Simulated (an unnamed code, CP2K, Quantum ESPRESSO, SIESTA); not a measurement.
# FeAl (P1, 2 atoms in the cell) computed with different codes at matched settings

Self-consistent single point.

```
CELL_PARAMETERS angstrom
      2.91000     0.00000     0.00000
      0.00000     2.91000     0.00000
      0.00000     0.00000     2.91000
ATOMIC_POSITIONS crystal
  Al 0.50361 0.49765 0.50212
  Fe 0.99639 0.00235 0.99788
```

Shared settings, as the unnamed code writes them: kpoints.mp_grid.grid = 10 10 10; scf.occupations.method = fermi_dirac; scf.occupations.width = 0.1 eV. Potentials and cutoffs stand in the table.

| code | model | pressure (GPa) | largest force (eV/Å) | cutoff |
|---|---|---|---|---|
| unnamed code | PBEsol, PAW files made with PBE | -11.84 | 0.190 | 420 eV |
| CP2K | PBEsol, GPW, DZVP-MOLOPT-SR-GTH basis, GTH-PBE potentials (GTH_POTENTIALS) | -10.96 | 0.197 | grid 600 Ry |
| Quantum ESPRESSO | PBEsol, GBRV 1.5 ultrasoft (PBESOL) pseudopotentials | -11.88 | 0.191 | 50 Ry |
| SIESTA | GGA PBEsol, numerical atomic orbitals DZP, PseudoDojo PBEsol standard norm-conserving potentials (rewritten from UPF to PSML) | -12.39 | 0.200 | grid 300 Ry |

On the unnamed code's run: spin polarisation is off.

The spread over the programs that give each value: pressure within 1.43 GPa; largest force within 0.010 eV/Å.

CP2K and SIESTA use small atom-centred bases, whose incompleteness enters pressures, forces and empty levels differently from a plane-wave cutoff. The unnamed code's pressure is given at a fixed set of plane waves, as the other plane-wave codes print theirs; with its correction for the finite basis it is -11.76 GPa.

The starting cell has typed, rounded lattice constants, without a prior relaxation at this level. Its atoms were displaced at random from the sites of space group no. 221.

Left out of this page: ABINIT (with a known weakness of the program); GPAW (unsound by tests on forces, stress, charge or solver warnings); Elk (not drawn, or without a comparable value).

Keys are those of the unnamed code.
